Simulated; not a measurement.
# Defect calculation: N on the Sn site (N_Sn) in orthorhombic SnSe

Level of theory: PBE-D3(BJ), PAW (plane waves to 420 eV). Cell: 72 sites, 1×3×3 repeats of a cell of 8 atoms; final energies on a 2×2×2 shifted mesh. Site at the start: the Sn site. Energies of charged states are corrected for periodic images (point charge plus alignment at distant sites). Dielectric constants: PBE linear response of the host. Host gap at this level: 0.42 eV. Finite-size and sampling errors can reach tenths of an eV here. The semilocal functional narrows the gap, so deep levels can fall outside it. Spin–orbit coupling is left out, which matters for these heavy elements. Each state is the lowest found from its start.

Charges with a result: +3, +2, +1. Others weren't obtained, and one of them could lie lower, also by skipping a charge.

```
charge         moment (μB)  point group  largest move off a lattice site (Å)  image correction with alignment (eV)
------  ------------------  -----------  -----------------------------------  ------------------------------------
+3†     not spin-polarised            –                                 0.87                                 -0.28
+2†               quenched            –                                 0.85                                 -0.22
+1      not spin-polarised           Cs                                 0.83                                 -0.12
```

† Not settled in this cell, so no level is given: charge +3: level within 0.1 eV of a band edge or past it; charge +2: a level filled in part, level within 0.1 eV of a band edge or past it.

Point groups are those of the whole cell at tolerances of 0.03 and 0.1 Å ("near" where only the looser one holds); none is given for unsettled states.

Starting moments that weren't kept: charge +2 began with 1 μB and ended with 0.0.

No usable result was obtained for charge 0, −1.

Flagged in the runs: a host whose relaxation on this sampling wasn't shown to rest, a strain field that reaches the edge of the cell.

All states together cost roughly 12 core-hours.
